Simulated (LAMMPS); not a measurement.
Chemical order in Ag (fcc) with 25 % of Ag sites Au, bulk, by atom swaps with MD.

Model: classical MD, pair style eam, the elements' _u3.eam files (universal-3 set of Foiles, Baskes and Daw); code LAMMPS.

```csv
T (K),"Warren-Cowley parameter Ag-Au, first shell (negative: neighbours more often than at random; error set to 0.002 at least)",energy change
250,-0.090 ± 0.002,-1 meV/atom
380,-0.070 ± 0.002,-1 meV/atom
630,-0.044 ± 0.003,-2 meV/atom
```

Errors shown are sampling errors alone. The energy change is the mean potential energy after the swaps less that of the random alloy at the same temperature. Its differences between rows are within the noise and show no trend with temperature.
